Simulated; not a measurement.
# A computed series for KCl: response to strain

Start from KCl in the rock salt structure (space group Fm-3m, No. 225).

```
CELL_PARAMETERS angstrom
      0.00000     3.12135     3.12135
      3.12135     0.00000     3.12135
      3.12135     3.12135     0.00000
ATOMIC_POSITIONS crystal
  K  0.00000 0.00000 0.00000
  Cl 0.50000 0.50000 0.50000
```

Cartesian axes are those of the cell as printed.

Strains are applied to the cell and any free atomic positions relax; under biaxial strain the out-of-plane vector relaxes too.

Calculations: PBEsol/PAW, no spin-orbit coupling.

Notes on the quantities. energy relative to the base: free energy F.

```csv
"biaxial strain, plane normal [001], relaxed out of plane (%)",energy relative to the base (meV/atom)
-3,9.4
-2.5,6.4
-2,4.0
-1.5,?
-1,1.0
-0.5,0.2
0,0.0
```

Fit ΔE = Aε² + Bε³ (ε in %) to the rows shown and predict the withheld row.

Least squares on the printed values gives A = 0.922 and B = -0.041 meV/atom (largest residual 0.0 meV/atom); this predicts 2.2 meV/atom, and the run gives 2.2 meV/atom, in agreement.

No phonon test of stability was made.
